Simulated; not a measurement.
# fcc Al (1 1 1) on alpha quartz (1 0 0) (film strained to the substrate, faces as cut)

A periodic stack without vacuum, fcc Al (1 1 1) on alpha quartz (1 0 0) (film strained to the substrate, faces as cut): substrate slab Si8O16, film Al16, surface cells [[0, 1], [-1, 0]] and [[-2, 2], [-1, -1]], film strained by -3.6 and +1.4 %, faces O/O and Al/Al as cut (like faces can put a slab off its formula).

The start was prepared with a machine-learned potential, and the result is one local minimum, with the in-plane cell held and forces under 0.04 eV/Å; the film can end far from its bulk form.

These are PBE (plane waves to 420 eV, PAW) values and carry that method's errors. Spin–orbit coupling is left out; the runs are not spin-polarised; PBE gaps are too small against experiment. Its k-point mesh 5×5×1, Fermi–Dirac width 0.05 eV.

The interface area is 27.7 Å². The period comes out as 21.91 Å and the gaps between the outermost planes at the two interfaces comes out as 1.59 and 1.58 Å. The Al–Si contacts across the interfaces within 1.22 times the sum of covalent radii is 2, mean 2.53 Å. The Al–O contacts across the interfaces within 1.22 times the sum of covalent radii is 2, mean 1.75 Å.

```xyz
40
Lattice="5.5087 0.0007 -0.0988 0.0007 5.0205 0.0795 0.0665 -0.0712 21.9166" Properties=species:S:1:pos:R:3 pbc="T T T"
Si     1.6655     5.0325     4.3296
Si     5.3196     3.5748     2.2557
Si     3.4244     1.0817     1.8982
O      0.9342     3.5790     1.1796
O      4.6153     2.1077     2.4167
O      2.2822     0.9664     3.0769
O      0.4988     4.0412     3.7528
O      4.1246     4.6103     1.8135
O      2.8559     4.1197     4.9632
Si     1.8083     2.4467     8.6104
Si     5.4041     1.0874     6.4690
Si     3.5738     3.6002     6.3274
O      1.0153     0.9722     5.3902
O      4.7065     4.6640     6.8121
O      2.4562     3.4461     7.5027
O      0.6125     1.5615     7.9482
O      4.2722     2.1659     6.0157
O      2.9742     1.4321     9.1471
Si     5.5553     3.4359    10.8954
Si     3.6609     0.9190    10.5305
O      1.1965     3.3579     9.8198
O      4.8507     1.9433    11.0098
O      2.5343     0.8744    11.7011
O      4.3707     4.4810    10.4020
Al     3.6341     3.6805    13.9970
Al     0.8568     3.7675    13.3660
Al     2.3035     1.2302    13.3979
Al     5.0976     1.2177    13.9101
Al     3.7371     2.1212    16.2454
Al     1.0190     2.1573    16.1692
Al     2.3500     4.6606    16.1939
Al     5.1384     4.6337    16.2196
Al     3.7863     0.4660    18.5304
Al     1.0748     0.4380    18.5393
Al     2.4123     2.9504    18.6761
Al     5.1981     2.9795    18.5081
Al     3.9099     3.8874    20.8356
Al     1.1930     3.8950    21.4014
Al     2.6600     1.3736    21.4548
Al     5.3865     1.3547    20.7098
```
